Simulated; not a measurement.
Start from GaP in the zinc blende structure (space group F-43m, No. 216; a = 5.438 Å).

Levels (PAW): PBEsol (420 eV, spin-orbit coupling left out); HSE06+SOC (420 eV, with spin-orbit coupling).

The geometry is relaxed with PBEsol.

| Property | Value |
|---|---|
| PBEsol valence-band top at Γ | 0.00, 0.00, 0.00 eV |
| PBEsol band gap | 1.45 eV |

Question: How does going to HSE06+SOC change the valence-band top at Γ and band gap?

Answer: The valence-band top at Γ (three highest Kramers pairs, from the VBM) becomes 0.00, 0.00, -0.10 eV (PBEsol: 0.00, 0.00, 0.00 eV); the band gap increases by 0.76 eV (1.45 eV → 2.21 eV). The threefold valence maximum splits by Δso ≈ 0.10 eV.

Single points use the geometry relaxed with PBEsol. HSE06 was sampled on its mesh, a few special points and the semilocal edge points, so its gap is an upper bound. Differences between runs with and without spin-orbit coupling are approximate. No phonon test of stability was made.
